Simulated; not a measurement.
End structure of H on the (100) surface of silicon (p(2x2) alternately buckled dimers; a constructed slab, bottom: dihydride, held), one in a cell of 60 Å², started at the site 'top Si #2':

```xyz
41
Lattice="7.7357 0.0000 0.0000 0.0000 7.7357 0.0000 0.0000 0.0000 30.0000" Properties=species:S:1:pos:R:3 pbc="T T T"
Si     1.9339     0.0000    10.5975
Si     5.8018     0.0000    10.5975
Si     1.9339     3.8679    10.5975
Si     5.8018     3.8679    10.5975
Si     1.9339     1.9339    11.9650
Si     5.8018     1.9339    11.9650
Si     1.9339     5.8018    11.9650
Si     5.8018     5.8018    11.9650
Si    -0.0197     1.9346    13.3283
Si     3.8876     1.9333    13.3283
Si    -0.0197     5.8012    13.3283
Si     3.8876     5.8025    13.3283
Si    -0.0615     0.0000    14.6866
Si     3.8963     0.0000    14.6896
Si    -0.0249     3.8679    14.6973
Si     3.9145     3.8679    14.6954
Si     1.9118     0.0000    15.9431
Si     5.7849     0.0000    16.1543
Si     1.9465     3.8679    15.9824
Si     5.8175     3.8679    16.1451
Si     1.9734     1.9161    17.2922
Si     5.7813     1.9394    17.5554
Si     1.9734     5.8197    17.2922
Si     5.7813     5.7963    17.5554
Si     0.0952     1.8876    18.7855
Si     3.7588     1.9884    18.8309
Si     0.0952     5.8482    18.7855
Si     3.7588     5.7474    18.8309
Si     0.8205     0.0000    19.9816
Si     3.2291     0.0000    20.0027
Si     1.0929     3.8679    19.5234
Si     3.3007     3.8679    20.2373
H      3.0709     0.0000     9.6500
H      0.7970     0.0000     9.6500
H      6.9388     0.0000     9.6500
H      4.6648     0.0000     9.6500
H      3.0709     3.8679     9.6500
H      0.7970     3.8679     9.6500
H      6.9388     3.8679     9.6500
H      4.6648     3.8679     9.6500
H      3.7118     0.0000    21.4259
```

Model: 41-atom slab, 10.6 Å thick at the start with caps and adatoms under the adsorbate (thin: gaps and levels are the slab's own), 3x3x1 mesh, Fermi-Dirac 0.01 eV, dipole correction, 20 atoms held, the rest relaxed; start symmetry kept, larger cells not searched; spin-polarised, ending with about 1.0 μB a cell; orders that need a larger cell were not tried, no spin-orbit, no U, no dispersion correction. At the end it is bonded to Si. In PBE it is, or lies within 0.03 eV of, the lowest of the starts that converged.

A negative adsorption energy means that the adsorbate is more stable on the surface than in its reference.

Question: Give the change of the step from the bottom to the top vacuum level, against the clean slab at the level PBE.

Answer: -0.091 eV

Question: Estimate the adsorption energy against ½ H2(g) that PBE returns for this input.

Answer: -0.73 eV
